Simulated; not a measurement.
Impurities on the Al site of metastable zinc-blende AlN. The bounds on chemical potentials count only the phases computed here; "not settled" covers levels within 0.1 eV of a band edge and carriers that are partly localised.

These are PBE, PAW (plane waves to 420 eV) values and carry that method's errors. Set-up: 64-site cell; 2×2×2 shifted k-points; host gap 3.31 eV; charged states image-corrected; no Hubbard U; not converged in cell size; flagged in the runs: for some of the defects a doubtful potential alignment, a strain field that reaches the edge of the cell.

```json
[
 {"impurity": "Y", "neighbours in the neutral state (Å)": "N 2.16, N 2.16, N 2.16, N 2.16", "moment (μB)": "not spin-polarised", "E_f of the neutral state (eV; limit and bounding phases)": "3.35 (Al-rich, YAl3 (P6_3/mmc))", "levels above the VBM (eV)": "none in the gap"},
 {"impurity": "Gd", "neighbours in the neutral state (Å)": "N 2.18, N 2.18, N 2.18, N 2.18", "moment (μB)": "7.0", "E_f of the neutral state (eV; limit and bounding phases)": "3.60 (Al-rich, GdAl2 (Fd-3m))", "levels above the VBM (eV)": "not settled"},
 {"impurity": "Si", "neighbours in the neutral state (Å)": "N 1.79, N 1.79, N 1.79, N 1.80", "moment (μB)": "1.0", "E_f of the neutral state (eV; limit and bounding phases)": "2.01 (N-rich, beta Si3N4)", "levels above the VBM (eV)": "shallow donor"},
 {"impurity": "Ga", "neighbours in the neutral state (Å)": "N 1.96, N 1.96, N 1.96, N 1.96", "moment (μB)": "not spin-polarised", "E_f of the neutral state (eV; limit and bounding phases)": "0.04 (N-rich, wurtzite Al0.5Ga0.5N, ordered)", "levels above the VBM (eV)": "none in the gap"},
 {"impurity": "B", "neighbours in the neutral state (Å)": "N 1.69, N 1.69, N 1.69, N 1.69", "moment (μB)": "not spin-polarised", "E_f of the neutral state (eV; limit and bounding phases)": "2.08 (N-rich, bulk hexagonal BN (AA'))", "levels above the VBM (eV)": "none in the gap"},
 {"impurity": "Cr", "neighbours in the neutral state (Å)": "N 1.96, N 1.96, N 1.96, N 1.96", "moment (μB)": "3.0", "E_f of the neutral state (eV; limit and bounding phases)": "–", "levels above the VBM (eV)": "(+1/0) 2.36; (0/−1) 2.98"},
 {"impurity": "Ca", "neighbours in the neutral state (Å)": "N 2.20, N 2.20, N 2.20, N 2.20", "moment (μB)": "1.0", "E_f of the neutral state (eV; limit and bounding phases)": "–", "levels above the VBM (eV)": "not settled"}
]
```

Deep levels: Cr. Shallow donors: Si. Shallow acceptors: none. No level in the gap: Y, Ga, B. Not decided here: Gd, Ca.
